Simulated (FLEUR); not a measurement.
A self-consistent single point of CrO2 (P4_2/mnm, 6 atoms in the cell) with FLEUR.

Method of the run: FLEUR with PBEsol, all-electron FLAPW (FLEUR), scalar-relativistic valence.

```yaml
crystal:
  lattice:
    - [4.45328, 0.00000, 0.00000]
    - [0.00000, 4.45328, 0.00000]
    - [0.00000, 0.00000, 2.94303]
  atoms:
    - { symbol: Cr, position: [0.00000, 0.00000, 0.50000], spin: 3.0 }
    - { symbol: Cr, position: [0.50000, 0.50000, 0.00000], spin: 3.0 }
    - { symbol: O, position: [0.19726, 0.19726, 0.00000] }
    - { symbol: O, position: [0.80274, 0.80274, 0.00000] }
    - { symbol: O, position: [0.30274, 0.69726, 0.50000] }
    - { symbol: O, position: [0.69726, 0.30274, 0.50000] }
```
(The spins are starting values, not results.)

Reference input (self-consistent single point, DFT, PBE, all-electron FLAPW (FLEUR), scalar-relativistic valence): Kmax = 4.7 1/bohr; GmaxXC = 18.8 1/bohr; xcFunctional = pbe; jspins = 2; l_soc = F; mode = gauss; fermiSmearingEnergy = 0.00999582 Htr; mesh (inpgen div1-3) = 5 5 7; inpgen gamma flag = false; Gmax = 18.8 1/bohr; numbands = 0; maxIterBroyd = 25. This run's input differs from it in these lines:

```diff
@@ -18,2 +18,3 @@
 &comp jspins=2 /
+&exco xctyp='PBEs' /
 &kpt div1=5 div2=5 div3=7 /
@@ -30,3 +31,3 @@
       <coreElectrons ctail="T" frcor="F" kcrel="0" coretail_lmax="0"/>
-      <xcFunctional name="pbe" relativisticCorrections="F"/>
+      <xcFunctional name="PBEs" relativisticCorrections="F"/>
       <magnetism jspins="2"/>
```

Log, with long lists cut:

```
 Iteration:     1   Distance:      50.83976005 me/bohr^3
 Iteration:     2   Distance:      42.47082271 me/bohr^3
 Iteration:     3   Distance:      23.34250748 me/bohr^3
 Iteration:     4   Distance:      29.27982739 me/bohr^3
 Iteration:     5   Distance:      16.28346707 me/bohr^3
   [... 12 lines left out ...]
 Iteration:    18   Distance:       0.00058561 me/bohr^3
 Iteration:    19   Distance:       0.00087887 me/bohr^3
 Iteration:    20   Distance:       0.00002935 me/bohr^3
 Iteration:    21   Distance:       0.00000958 me/bohr^3
 Reset of history
 Run finished successfully
 Stop message:
   Structural relaxation: new displacements generated

[file out, last iteration]
             iter=     22
[...]
          total density-effective poten   -3.7947851582E+03
          total charge density-energy d   -1.2839130080E+02
 Updated energy parameters for spin:           1
 Updated energy parameters for spin:           2
[...]
 fermi energy and band-weighting factors:

[...]
FERMIE:
          first approx. to ef    (T=0)  :   0.280297 htr   (energy of the highest occ. eigenvalue)
          number of occ. states  (T=0)  :       1250
          first approx. to seigv (T=0)  : -24.424131 htr
          sum of weights of occ. states :  52.040000
          sum of semicore charge        :   0.000000 e
          fermi energy=   0.28076 har   work function=  -7.64000 ev
   [... lines left out ...]
          total moment                 =     3.99997
 Direct bandgap for spin            1 :    7.0387675854158838E-003  Htr
 Direct bandgap for spin            2 :    6.4901875923574770E-002  Htr
 ---->    free energy=                     -2399.7758313782 htr
   [... lines left out ...]
SPIN-2 FORCE FOR ATOM TYPE=  2  X=  1.660   Y=  1.660   Z=  0.000      FX_SP =-0.002783 FY_SP =-0.002783 FZ_SP = 0.000000
 ***** TOTAL FORCES ON ATOMS *****
 TOTAL FORCE FOR ATOM TYPE=  1  X=  0.000   Y=  0.000   Z=  2.781
                       FX_TOT= 0.000000 FY_TOT= 0.000000 FZ_TOT= 0.000000
 TOTAL FORCE FOR ATOM TYPE=  2  X=  1.660   Y=  1.660   Z=  0.000
                       FX_TOT=-0.003343 FY_TOT=-0.003343 FZ_TOT= 0.000000
```

The run converged in 21 iterations. FLEUR gives forces in its relaxation mode, with a further iteration, so its stop message speaks of a relaxation. Against the reference run the largest force goes from 0.175 to 0.243 eV/Å and the size of the net moment stays at 0.67 μB/atom.

The starting cell comes from a database of computed structures (which also holds hypothetical and non-ambient phases and stackings), without a prior relaxation at this level. Its lattice was rescaled by a random factor within 2.5 % of one. The magnetic order is the one reached from the typed start; others were not searched systematically. Values depend on the basis (sphere radii, cutoffs, local orbitals), which need not be converged. The log's gap for spin 1 is only a spacing of levels on this mesh, which the program prints for metals too. Spin 2 has a real gap: ferromagnetic CrO2 is a half-metal, in line with the whole-number total moment.

Cost on one core of a shared machine: roughly 7 min.
